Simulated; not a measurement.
## Pressure series in PbS

The reference is PbS in the rock salt structure (space group Fm-3m, No. 225; a = 5.9027 Å).

Cell and atoms are relaxed at each pressure.

All numbers come from PBEsol (plane waves to 420 eV, PAW, no SOC).

Notes on the quantities. band gap: direct at L in the base; enthalpy: H = E + PV relative to the base's energy.

| case | band gap | enthalpy | volume per atom |
|---|---|---|---|
| base | 0.19 eV | – | 25.71 Å³ |
| pressure −2 GPa | 0.33 eV | -0.33 eV/atom | 26.66 Å³ |
| pressure 0.3 GPa | 0.17 eV | +0.05 eV/atom | 25.58 Å³ |
| pressure 0.7 GPa | 0.15 eV | +0.11 eV/atom | 25.42 Å³ |
| pressure 1.5 GPa | 0.10 eV | +0.24 eV/atom | 25.10 Å³ |
| pressure 3 GPa | zero | +0.47 eV/atom | 24.56 Å³ |
| pressure 10 GPa | zero | +1.50 eV/atom | 22.62 Å³ |

Spin-orbit coupling, missing from the scalar runs, can matter with Pb. Load acts through the strain it causes; cell and atoms are relaxed under it. Whether these cells are dynamically stable was not tested. Competing high-pressure phases were not computed. The base started in P3_121 and relaxed to Fm-3m at this level. All final runs are without spin polarisation. Gaps under 0.05 eV, about the width of the smearing, are given as zero. A zero or small gap of PbS can be the functional's error rather than a property of the material.

The program is an electronic-structure code.
